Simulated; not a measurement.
Start of a relaxation of rock-salt NbN (1 1 1) on wurtzite GaN (0 0 1) (film strained to the substrate, started from cuts of the bulks and a machine-learned relaxation), prepared with a machine-learned potential:

```
CELL_PARAMETERS angstrom
      3.21848     0.00000    -0.04569
      1.60924     2.78728    -0.07954
     -1.31731    -0.31035    26.29578
ATOMIC_POSITIONS crystal
  Ga 0.71844 0.63234 0.06288
  Ga 0.42042 0.32614 0.16270
  N  0.74429 0.65216 0.13756
  N  0.37726 0.29260 0.03967
  Ga 0.79093 0.68999 0.26206
  Ga 0.49176 0.38612 0.36103
  N  0.81631 0.71245 0.33664
  N  0.44834 0.34904 0.23697
  Ga 0.86125 0.74390 0.46014
  Ga 0.56851 0.44001 0.55973
  N  0.89232 0.76513 0.53514
  N  0.51909 0.40379 0.43604
  N  0.60365 0.48480 0.63359
  N  0.98075 0.85996 0.72313
  N  0.34565 0.23908 0.81768
  N  0.70232 0.59852 0.91272
  Nb 0.26927 0.16569 0.67644
  Nb 0.68736 0.55713 0.77037
  Nb 0.01168 0.91661 0.86433
  Nb 0.38163 0.27339 0.95294
```

These are PBE (plane waves to 420 eV, PAW) values and carry that method's errors. No spin–orbit coupling; the runs are not spin-polarised. Its k-point mesh 11×11×1, Fermi–Dirac width 0.05 eV.

Held fixed: cell quantities a, b, gamma; free forces relaxed under 0.04 eV/Å.

Q: What does it relax into, and how much energy is released?

A: The energy falls by 0.376 eV, and the end has space group R3m.

```
CELL_PARAMETERS angstrom
      3.21854     0.00010    -0.04082
      1.60921     2.78724    -0.08150
     -1.27776    -0.35206    26.28343
ATOMIC_POSITIONS crystal
  Ga 0.73632 0.62911 0.06122
  Ga 0.43641 0.32920 0.16141
  N  0.76143 0.65434 0.13669
  N  0.39464 0.28736 0.03599
  Ga 0.80299 0.69584 0.26130
  Ga 0.50297 0.39581 0.36118
  N  0.82798 0.72093 0.33641
  N  0.46147 0.35424 0.23654
  Ga 0.86957 0.76248 0.46108
  Ga 0.56943 0.46238 0.56076
  N  0.89450 0.78758 0.53620
  N  0.52804 0.42088 0.43629
  N  0.59407 0.48725 0.63528
  N  0.95695 0.84990 0.72348
  N  0.32215 0.21505 0.81901
  N  0.68752 0.58035 0.91507
  Nb 0.27469 0.16779 0.67694
  Nb 0.63791 0.53067 0.76592
  Nb 0.00481 0.89758 0.86671
  Nb 0.36737 0.26008 0.95428
```
